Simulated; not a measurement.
The band gap in a series of structures.

Cell A: B2CO (P-4m2), 4 atoms in the cell; this is a structure built by hand that this text hasn't matched to a measured one, k-point mesh 12×12×10 on the run's own vectors.
```
B2CO
1.0
    2.66012     0.00000     0.00000
    0.00000     2.66012     0.00000
    0.00000     0.00000     3.68064
B C O
2 1 1
Direct
  0.00000   0.50000   0.22763
  0.50000   0.00000   0.77237
  0.00000   0.00000   0.00000
  0.50000   0.50000   0.50000
```

Cell B: B2CO (chalcopyrite, I-42d), 8 atoms in the cell; this is a structure built by hand that this text hasn't matched to a measured one, k-point mesh 10×10×10 on the run's own vectors.
```xyz
8
Lattice="3.7248 0.0000 0.0000 0.0000 3.7248 0.0000 -1.8624 -1.8624 3.7511" Properties=species:S:1:pos:R:3 pbc="T T T"
C      0.0000     0.0000     0.0000
C      0.0000     1.8624     1.8755
O      1.8624     1.8624     0.0000
O      1.8624     0.0000     1.8755
B      0.8519     0.9312     0.9378
B      2.8729     2.7936     0.9378
B     -0.9312     1.0105     2.8133
B      0.9312    -1.0105     2.8133
```

Plane-wave PAW calculations with the program, its default PAW set, cutoff 420 eV, 500 eV for r2SCAN. The structures are at rest with PBE; other levels are single points on them. Neutral cells; Fermi-Dirac smearing of at most 0.05 eV in the solids, energies taken to zero width. The lattices are those relaxed with PBE, so at other levels the solids can be strained, which adds to the spread. Cells are local rest points, mostly with their start's symmetry. A dispersion term ran beside these levels; it doesn't touch the electrons. Gaps are highest filled to lowest empty Kohn-Sham level on the run's k-point mesh, states of defects and surfaces included; edges off the mesh make the true gap smaller, and under 0.08 eV counts as none.

Predict the band gap (eV) of each cell with r2SCAN.


```json
[
 {"system": "A", "r2SCAN": "2.18 (indirect)"},
 {"system": "B", "r2SCAN": "3.48 (indirect)"}
]
```

With r2SCAN the value of B exceeds that of A by 1.3 eV.

How do the other levels compare?


| cell | PBE |
|---|---|
| A | 1.67 (indirect) |
| B | 2.95 (indirect) |

With PBE the value of B exceeds that of A by 1.28 eV.
